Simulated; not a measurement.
The starting structures come from a database of crystals and need not be the phases stable at ambient conditions.

 Where the default PAW files enter, the runs use the earlier of the program's two default sets.

Consider the following.

```xyz
2
Lattice="3.8937 0.0000 0.0000 0.0000 3.8937 0.0000 1.9468 -1.9468 2.7532" Properties=species:S:1:pos:R:3 pbc="T T T"
Cd     0.0000     0.0000     0.0000
S      3.8937     0.0000     2.7532
```

Space group of this cell: Fm-3m, rock salt. The cell is taken as given; by r2SCAN its mean pressure is -2.2 GPa.

Level of theory: r2SCAN (plane waves, PAW).

The current runs along the normal of the first two printed vectors; no spin-orbit coupling. Scaled by the factor s: the length along the current (ions clamped). The meshes follow the cell: 12×12×12 and 8×8 across at s = 0.97, 12×12×12 and 8×8 across at s = 1.00, 10×10×10 and 8×8 across at s = 1.03.

```json
[
 {"s": "0.97", "mean pressure (GPa)": "0.3", "band gap (eV)": "0.57"},
 {"s": "1.00", "mean pressure (GPa)": "-2.2", "band gap (eV)": "0.74"},
 {"s": "1.03", "mean pressure (GPa)": "-4.0", "band gap (eV)": "?"}
]
```

Take the slope of the band gap against ln s from the two given rows, extrapolate to s = 1.03, and say what the run there gives.

Slope = (0.57 − 0.74) / ln 0.97 = 5.58 eV. The line gives 0.74 + (5.58) × ln 1.03 = 0.90 eV. The run gives 0.62 eV, 0.28 eV under the line, 173 % of the predicted step.
